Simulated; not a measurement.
Starting structure for I on the 1x1 (110) surface of bcc Mo, one in a 1x1 cell, started at the site 'hollow Mo-Mo-Mo'.

```yaml
crystal:
  lattice:
    - [2.73735, 0.00000, 0.00000]
    - [-0.91245, 2.58080, 0.00000]
    - [0.00000, 0.00000, 26.00000]
  atoms:
    - { symbol: Mo, position: [0.50000, 0.50000, 0.37429] }
    - { symbol: Mo, position: [0.00000, 0.00000, 0.45665] }
    - { symbol: Mo, position: [0.50000, 0.50000, 0.54335] }
    - { symbol: Mo, position: [0.00000, 0.00000, 0.62571] }
    - { symbol: I, position: [0.37500, 0.62500, 0.72187] }
```

Computed with PBE (plane waves to 420 eV, PAW).

Set-up: 5 atoms, 6.5 Å thick at the start under the adsorbate (thin: gaps and levels are the slab's own); mesh 12x12x1; 0.1 eV smearing; dipole correction on; 2 atoms held, the rest relaxed; start symmetry kept, larger cells not searched; no spin, no spin-orbit, no U, no dispersion correction. Held atoms (counted from 1): 1, 2.

### Question
Which atoms move most when this structure relaxes, how far, and what energy is gained?

### Answer
the energy falls by 0.51 eV. At the end I sits on top of a Mo atom, 2.89 Å away, and its I neighbours are closer still, at 2.74 Å. This full layer is crowded: it lies 1.19 eV per I above the clean slab and I2 molecules. In PBE it is, or lies within 0.03 eV of, the lowest of the starts that converged. Moves over a fifth of the largest (Å, atoms counted from 1):

| atom | Δx | Δy | Δz |
|---|---|---|---|
| I5 | -1.36 | 0.97 | 0.41 |

Path of the relaxation:

| step | E − E_final (eV) | largest force component (eV/Å) |
|---|---|---|
| 1 | 0.506 | 0.522 |
| 3 | 0.304 | 0.262 |
| 4 | 0.238 | 0.249 |
| 6 | 0.122 | 0.217 |
| 7 | 0.074 | 0.178 |
| 9 | 0.010 | 0.076 |
| 10 | 0.002 | 0.074 |
| 12 | 0.000 | 0.015 |
